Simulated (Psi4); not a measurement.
Psi4 1.11, PBE0/def2-svp, scf_type pk: Al2(mu-F)2(Cl)4 ([F][Al]([Cl])[Cl].[F][Al]([Cl])[Cl]), 8 atoms. The geometry is a generated start, not checked to be a minimum at this level.

- task: energy
- method: pbe0
- basis: def2-svp
- memory: 7 GB
- e_convergence: 1e-08
- d_convergence: 1e-07
- guess: auto, which took SAD (default)
- diis_max_vecs: 10 (default)
- scf_initial_accelerator: adiis (default)
- dft_radial_points: 75 (default)
- dft_spherical_points: 302 (default)
- basis functions: 136
- grid points: 168679

```xyz
8

Al     1.4707    -0.0180    -0.0030
Al    -1.4572     0.0158     0.0037
F     -0.0091     1.1652    -0.0003
Cl     2.1825    -0.0016     1.8778
Cl     2.1617    -0.0111    -1.8921
F      0.0056    -1.1553     0.0053
Cl    -2.1772     0.0040     1.8852
Cl    -2.1770     0.0011    -1.8767
```
Charge 0, spin multiplicity 1.

The reference run uses exact four-centre integrals (scf_type = pk). Each setting ran once; only counts and results are compared.

Measured:

```csv
setting,energy against the reference
"scf_type = cd, cholesky_tolerance = 1e-06",−0.029 meV/atom
"scf_type = cd, cholesky_tolerance = 1e-05",−0.93 meV/atom
"scf_type = cd, cholesky_tolerance = 0.0001 (default)",−2.9 meV/atom
"scf_type = cd, cholesky_tolerance = 0.01",+170 meV/atom
```

Question: Predict the row for scf_type = cd, cholesky_tolerance = 0.001.

Answer: energy against the reference: +4.6 meV/atom. Total energies are compared; such shifts often cancel in part in energy differences.
